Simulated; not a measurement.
For ZrH2 (I4/mmm, No. 139), PBEsol (plane waves, PAW) gives:

lattice constant a: 3.512 Å
c axis length: 4.343 Å

Problem. What does r²SCAN (PAW) give for the same quantities?

Solution. 
- lattice constant a: 3.521 Å (grows by 0.3 %)
- lattice parameter c: 4.432 Å (rises by 2.0 %)

Changes are worked out from the printed values.

Unless a cell is named, each level is at its own relaxed cell (PBEsol 8.93, r²SCAN 9.16 Å³/atom).

Caveats: the relaxation could not lower the start's symmetry, so the cell can be a saddle point above a distorted one (PBEsol, r²SCAN). The program's density-functional and Hartree–Fock values are scalar-relativistic unless marked +SOC, with PAW data made under PBE.
